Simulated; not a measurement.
Calculation: PBE (plane waves to 420 eV, PAW).

Host crystal: hexagonal WC, a metal or without a clear band gap (PBE).

Plane-averaged electrostatic potential energy along the normal, in eV from the Fermi level, for Zr on the 1x1 (0001) surface of hexagonal WC (cut with top plane W), one in a 2x2 cell, started at the site 'bridge W-W (span 2.9 Å)':

(z (Å), V (eV)): (5.54, 4.91); (5.83, 4.90); (6.12, 4.90); (6.42, 4.89); (6.71, 4.87); (7.00, 4.82); (7.29, 4.73); (7.58, 4.55); (7.88, 4.18); (8.17, 3.44); (8.46, 1.98); (8.75, -0.92); (9.04, -6.97); (9.33, -14.78); (9.62, -20.08); (9.92, -20.30); (10.21, -15.67); (10.50, -9.51); (10.79, -8.26); (11.08, -9.98); (11.38, -8.53); (11.67, -6.90); (11.96, -11.57); (12.25, -18.22); (12.54, -21.42); (12.83, -19.36); (13.12, -13.14); (13.42, -7.42); (13.71, -7.99); (14.00, -9.69); (14.29, -7.88); (14.58, -7.34); (14.88, -13.11); (15.17, -19.31); (15.46, -21.36); (15.75, -18.13); (16.04, -11.48); (16.33, -6.88); (16.62, -8.48); (16.92, -9.74); (17.21, -7.81); (17.50, -8.95); (17.79, -15.28); (18.08, -20.23); (18.38, -20.34); (18.67, -15.30); (18.96, -7.52); (19.25, -1.59); (19.54, 0.25); (19.83, -0.58); (20.12, -2.26); (20.42, -3.07); (20.71, -2.38); (21.00, -0.66); (21.29, 0.87); (21.58, 1.64); (21.88, 2.04); (22.17, 2.26); (22.46, 2.38); (22.75, 2.45); (23.04, 2.49); (23.33, 2.51); (23.62, 2.52); (23.92, 2.53); (24.21, 2.53); (24.50, 2.53); (24.79, 2.54)

Set-up: 29 atoms, 8.4 Å thick at the start under the adsorbate (thin: gaps and levels are the slab's own); mesh 6x6x1; 0.1 eV smearing; dipole correction on; 12 atoms held, the rest relaxed; symmetry of the start imposed; spin-polarised, no spin-orbit, no U, no dispersion correction. At the end it is bonded to 3 W. In PBE this state lies 0.03 eV over the lowest of the starts that converged ('hollow W-W-W').

Problem. The surface cell has an area of 29.58 Å². What dipole along the normal does the step between the two vacuum levels imply?

Solution. the top vacuum level lies 2.37 eV below the bottom one; p = −ε₀ A ΔV (ε₀ = 0.005526 e/(V·Å)) gives 0.39 e·Å a cell.
